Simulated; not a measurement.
Consider a 48-atom cell of (Zr,Ti)SiO4 started in the zircon structure, site fractions Zr 0.500, Ti 0.500, short-range order 0.00 in the first shell of the mixed sites (0 is random, a negative value favours unlike neighbours), space group I2_12_12_1 at the end, an ordered arrangement that its symmetry holds. Its start, already nearly relaxed by earlier steps of the same relaxation:

```
CELL_PARAMETERS angstrom
      6.51357    -0.00046     5.98659
      0.00042    -6.51361    -5.98655
     -0.00050     6.51361    -5.98655
ATOMIC_POSITIONS crystal
  Zr 0.00251 0.50000 0.50251
  Ti 0.50350 0.75350 0.25000
  Zr 0.99749 0.00000 0.99749
  Ti 0.49650 0.24650 0.75000
  Ti 0.00000 0.12711 0.62711
  Zr 0.50000 0.37472 0.37472
  Zr 0.00000 0.62528 0.12528
  Ti 0.50000 0.87289 0.87289
  Si 0.50000 0.62341 0.62341
  Si 0.00000 0.87849 0.37849
  Si 0.50000 0.12150 0.12150
  Si 0.00000 0.37659 0.87659
  Si 0.99014 0.24014 0.25000
  Si 0.49054 0.50000 0.99054
  Si 0.00986 0.75986 0.75000
  Si 0.50946 0.00000 0.50946
  O  0.49724 0.68849 0.99010
  O  0.00306 0.94081 0.74057
  O  0.50274 0.18202 0.50887
  O  0.99683 0.42760 0.24964
  O  0.68314 0.80778 0.80718
  O  0.19167 0.06241 0.56359
  O  0.68413 0.30584 0.30712
  O  0.19038 0.56265 0.06088
  O  0.99695 0.23751 0.43776
  O  0.49726 0.50613 0.17928
  O  0.00317 0.75280 0.93077
  O  0.50276 0.99285 0.69125
  O  0.31686 0.62403 0.62464
  O  0.80833 0.87192 0.37074
  O  0.31587 0.12298 0.12171
  O  0.80962 0.37049 0.87226
  O  0.49823 0.43735 0.62774
  O  0.00127 0.69416 0.37829
  O  0.50119 0.93759 0.12926
  O  0.99940 0.19222 0.87536
  O  0.17797 0.24720 0.25036
  O  0.67316 0.49387 0.99113
  O  0.20024 0.76249 0.75943
  O  0.69839 0.00715 0.50990
  O  0.50177 0.62950 0.43912
  O  0.99873 0.87702 0.19288
  O  0.49881 0.12808 0.93641
  O  0.00060 0.37597 0.69282
  O  0.30160 0.31151 0.80875
  O  0.82203 0.57239 0.56923
  O  0.32684 0.81797 0.32072
  O  0.79975 0.05919 0.06224
```

The numbers are results of PBE (plane waves to 420 eV, PAW), not measurements. No spin–orbit coupling; the runs are not spin-polarised; PBE gaps are too small against experiment. Its k-point mesh 4×3×3, Fermi–Dirac width 0.01 eV.

Problem. Work out the alloy's volume and bond lengths from the start, which the last steps change little, and predict its gap.

Solution. volume per atom: 10.58 Å³
O–Zr bonds: 2.199 Å on average, from 2.085 to 2.316 (32)
O–Ti bonds: 2.137 Å on average, from 2.002 to 2.287 (32)
O–Si bonds: 1.637 Å on average, from 1.626 to 1.644 (32)
Si–Zr distances (second neighbours across shared O–O edges, not bonds): 2.998 Å on average, from 2.978 to 3.029 (8)
PBE gap over the mesh and listed points off it: 2.55 eV
